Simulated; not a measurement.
Cell and atoms of amorphous Si48O94:

```
CELL_PARAMETERS angstrom
     12.51859     0.12061     0.47858
      0.12061    13.27585     0.15224
      0.47858     0.15224    13.14064
ATOMIC_POSITIONS crystal
  Si 0.60620 0.53673 0.00813
  Si 0.33271 0.04243 0.86567
  Si 0.18750 0.54067 0.42246
  Si 0.25686 0.26306 0.80789
  Si 0.03156 0.57705 0.59527
  Si 0.87635 0.92901 0.27168
  Si 0.54730 0.12267 0.89672
  Si 0.94050 0.78656 0.56801
  Si 0.47680 0.69918 0.12648
  Si 0.43213 0.53394 0.46775
  Si 0.89179 0.26127 0.97324
  Si 0.46146 0.32210 0.41149
  Si 0.67117 0.59859 0.84580
  Si 0.31313 0.74916 0.05775
  Si 0.22152 0.75697 0.83923
  Si 0.64569 0.82113 0.82254
  Si 0.65754 0.30046 0.53969
  Si 0.17676 0.13148 0.17858
  Si 0.38343 0.22289 0.20576
  Si 0.68644 0.07676 0.55603
  Si 0.82688 0.34632 0.37199
  Si 0.95310 0.64154 0.08798
  Si 0.44036 0.75767 0.71496
  Si 0.46889 0.86660 0.28249
  Si 0.96216 0.09989 0.80272
  Si 0.33087 0.23463 0.60083
  Si 0.76377 0.75667 0.40329
  Si 0.05582 0.44175 0.98165
  Si 0.69276 0.96222 0.98591
  Si 0.40781 0.52210 0.70738
  Si 0.05584 0.63694 0.27724
  Si 0.48137 0.07631 0.68936
  Si 0.05660 0.84550 0.37843
  Si 0.09888 0.23682 0.66151
  Si 0.02095 0.39200 0.49180
  Si 0.64591 0.32039 0.95310
  Si 0.16296 0.54127 0.77945
  Si 0.84134 0.56182 0.28323
  Si 0.10646 0.94134 0.91944
  Si 0.93310 0.87679 0.03579
  Si 0.82041 0.95001 0.69386
  Si 0.57089 0.05916 0.19046
  Si 0.74091 0.12367 0.32240
  Si 0.97273 0.25505 0.18098
  Si 0.24352 0.29979 0.03840
  Si 0.23528 0.90379 0.21504
  Si 0.61086 0.42256 0.74409
  Si 0.51563 0.75659 0.47812
  O  0.65658 0.05311 0.90694
  O  0.12563 0.84196 0.84832
  O  0.69211 0.07646 0.43159
  O  0.96378 0.67839 0.62410
  O  0.64386 0.77431 0.45773
  O  0.19530 0.18623 0.06411
  O  0.12763 0.47658 0.88061
  O  0.72890 0.55715 0.95075
  O  0.31371 0.54610 0.42925
  O  0.52639 0.80936 0.78381
  O  0.48357 0.44566 0.76958
  O  0.97273 0.93402 0.34792
  O  0.33755 0.29619 0.70822
  O  0.05776 0.16739 0.22332
  O  0.80024 0.44478 0.29758
  O  0.45285 0.83246 0.40217
  O  0.16270 0.66100 0.79742
  O  0.13030 0.60999 0.51302
  O  0.76411 0.29030 0.98939
  O  0.96455 0.36214 0.95554
  O  0.68019 0.52756 0.74543
  O  0.99188 0.54390 0.02066
  O  0.05642 0.65917 0.15543
  O  0.64707 0.13746 0.24403
  O  0.78870 0.01211 0.59201
  O  0.13764 0.42704 0.43663
  O  0.34508 0.30350 0.11381
  O  0.36109 0.30034 0.49653
  O  0.41414 0.14029 0.60765
  O  0.31988 0.79348 0.75870
  O  0.22865 0.82440 0.12187
  O  0.03825 0.31265 0.58557
  O  0.04750 0.83132 0.50242
  O  0.56462 0.60649 0.10524
  O  0.54947 0.58618 0.90738
  O  0.44121 0.78385 0.03732
  O  0.07839 0.52203 0.69464
  O  0.05288 0.03708 0.86165
  O  0.16866 0.59136 0.31064
  O  0.69796 0.19382 0.58857
  O  0.01683 0.14682 0.69584
  O  0.64288 0.85997 0.94041
  O  0.82231 0.93467 0.99454
  O  0.84444 0.77076 0.49330
  O  0.56394 0.22500 0.96130
  O  0.01881 0.74053 0.33294
  O  0.86950 0.02407 0.77419
  O  0.54507 0.96482 0.27054
  O  0.92894 0.74991 0.02776
  O  0.14348 0.38470 0.05646
  O  0.92980 0.20275 0.07635
  O  0.28192 0.31268 0.91629
  O  0.91021 0.18848 0.87528
  O  0.57812 0.02694 0.61404
  O  0.48701 0.44266 0.39975
  O  0.28334 0.50414 0.74291
  O  0.75160 0.36218 0.47662
  O  0.79729 0.23453 0.32888
  O  0.94960 0.34327 0.40735
  O  0.78947 0.84345 0.31370
  O  0.84826 0.60647 0.16444
  O  0.65804 0.35077 0.83209
  O  0.35930 0.90988 0.23858
  O  0.59438 0.41418 0.02428
  O  0.63479 0.00127 0.09421
  O  0.51437 0.76491 0.22119
  O  0.46953 0.78479 0.59399
  O  0.27098 0.16939 0.24860
  O  0.43524 0.27960 0.30001
  O  0.53596 0.14590 0.77406
  O  0.46727 0.13199 0.16437
  O  0.39896 0.00066 0.75855
  O  0.26256 0.72471 0.95158
  O  0.20802 0.19537 0.59781
  O  0.13638 0.28608 0.76811
  O  0.96495 0.55520 0.31542
  O  0.17429 0.87045 0.32455
  O  0.62035 0.37245 0.63337
  O  0.92835 0.90104 0.15793
  O  0.82580 0.04254 0.26996
  O  0.90807 0.86384 0.65909
  O  0.44495 0.63587 0.72771
  O  0.56735 0.27225 0.46041
  O  0.42685 0.49964 0.58673
  O  0.96113 0.49247 0.54248
  O  0.18539 0.00937 0.17240
  O  0.77204 0.64323 0.35480
  O  0.70685 0.71135 0.81309
  O  0.35130 0.65526 0.13600
  O  0.26900 0.14238 0.82726
  O  0.49521 0.63913 0.45164
  O  0.23854 0.97305 0.92667
  O  0.43173 0.06984 0.93785
  O  0.71376 0.89904 0.74831
```

Methods: PBE, scalar-relativistic without spin-orbit coupling; r2SCAN, scalar-relativistic without spin-orbit coupling. Neutral PBE cell, which sets geometry, pressure and energy: sampling: a 2×2×2 Γ-centred mesh; Fermi-Dirac width 0.02 eV; no spin polarisation. The usual formal charges leave 4 electrons over, so the level spacing at the Fermi energy parts defect or band states and needn't be the band gap.

The cell was made by melting and quenching with the CHGNet potential and then relaxed with DFT. O atoms were pushed apart during the dynamics, to hinder bonds among them. The hot cell started wider than the set density and was brought back towards it in steps. It is the lowest in DFT energy of 4 quenches. It is a model cell: composition and starting density were chosen by hand, and all elements were melted together. No dispersion term was used. Cooling ran many orders faster than in experiment, which tends to leave more defects and strain. A cell of this size samples the disorder only roughly. The volume was held where the preparation left it and the shape relaxed.

Question: Give the pressure, the energy against reference phases and the spacing of the highest filled and lowest empty levels.

Answer: 
```json
{
  "Pressure on a 2×2×2 Γ-centred mesh": "-1.13 GPa",
  "Largest force and stress component on that mesh (the relaxation ran on the zone centre alone)": "0.02 eV/Å and 1.1 GPa",
  "Energy relative to alpha cristobalite + silicon (lowest mix at this level among the phases computed, not always the ambient ones)": "0.103 eV/atom",
  "Level spacing at the Fermi energy on a 2×2×2 Γ-centred mesh (PBE)": "3.07 eV",
  "Level spacing at the Fermi energy at the zone centre (PBE)": "3.12 eV",
  "Level spacing at the Fermi energy at the zone centre (r2SCAN)": "3.57 eV",
  "Distance between the nearest levels spread over more than a fifth of the atoms or a third of the atoms of their main element (six at least) (PBE, zone centre)": "5.49 eV"
}
```

Question: At PBE and the zone centre, how localised are the states just below and above the Fermi level (participation number: the atoms over which a state spreads)?

Answer: The highest filled state is spread over 2.9 atoms' worth, largest on Si44, with weights by element (charge in smoothed Voronoi cells) Si 0.59, O 0.41. The lowest empty state is spread over 5.3 atoms' worth, largest on Si39, with weights by element (charge in smoothed Voronoi cells) Si 0.67, O 0.33.

At PBE the levels at both edges of the gap are localised (band-tail or defect states), and the nearest spread-out levels lie 5.5 eV apart at the zone centre.

Cut-offs for bonds: Si-Si 2.60 Å, Si-O 1.90 Å, O-O 1.58 Å. Two cations that share two anions don't count as bonded, nor two that share one unless they lie closer than Si-Si 2.38 Å.

A PBE run started with 1 μB on atoms that lack a bond or may hold spare charge lost its moments; other starts weren't tried.
